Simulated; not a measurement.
# NaF, response to strain

The reference is NaF in the rock salt structure (space group Fm-3m, No. 225; a = 4.701 Å). Axes: x, y, z lie along the cube axes.

Strains are applied to the cell and any free atomic positions relax; under biaxial strain the out-of-plane vector relaxes too.

Method: PBE, PAW, cutoff 420 eV, scalar-relativistic without spin-orbit coupling.

```tsv
biaxial strain, plane normal [111], relaxed out of plane (%)	band gap (eV)
-2.5	6.22
-2.08	6.20
-1.67	6.18
-1.25	?
-0.83	6.13
-0.42	6.11
0	6.09
```

### Question
Fit E_g = E₀ + Dε (ε in %) to the rows shown and predict the withheld row.

### Answer
Least squares on the printed values gives E₀ = 6.09 eV, D = -53.2 meV per % of strain (largest residual 0.00 eV); this predicts 6.16 eV, and the run gives 6.15 eV, in agreement.

Stability against distortions was not tested.
